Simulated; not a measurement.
The starting structures come from a database of crystals and need not be the phases stable at ambient conditions.

 Where the default PAW files enter, the runs use the earlier of the program's two default sets.

Evanescent states of Li$_{2}$GePbS$_{4}$ (I-42m, not sure to be the ambient phase, 8 atoms a cell, 20.3 Å³ an atom) along the normal of (110)

Computed with r2SCAN (plane waves, PAW).

No gap correction and no spin-orbit coupling; mid-gap values are interpolated between computed energies.

Energies count from the valence-band top; κ is the least over a 6×6 mesh across the current.

| E (eV) | κ (1/Å) | where |
|---|---|---|
| 0.07 | 0.091 | off Γ |
| 0.21 | 0.144 | off Γ |
| 0.35 | 0.165 | off Γ |
| 0.49 | 0.178 | off Γ |
| 0.63 | 0.188 | off Γ |
| 0.77 | 0.195 | off Γ |
| 0.91 | 0.199 | off Γ |
| 1.05 | 0.201 | off Γ |
| 1.19 | 0.202 | off Γ |
| 1.33 | 0.201 | off Γ |
| 1.47 | 0.198 | off Γ |
| 1.61 | 0.194 | off Γ |
| 1.75 | 0.188 | off Γ |
| 1.89 | 0.180 | off Γ |
| 2.03 | 0.171 | off Γ |
| 2.17 | 0.158 | off Γ |
| 2.31 | 0.143 | off Γ |
| 2.45 | 0.115 | off Γ |
| 2.59 | 0.060 | off Γ |

How thick must the barrier be to attenuate the transmission by 10^6 when the electrodes' Fermi level lies at 0.91 eV, and what attenuation does that film give at 1.75 eV?

d = 6 ln 10 / (2 × 0.199) = 34.7 Å. At 1.75 eV it gives 6 × 0.188/0.199 = 5.7 decades.
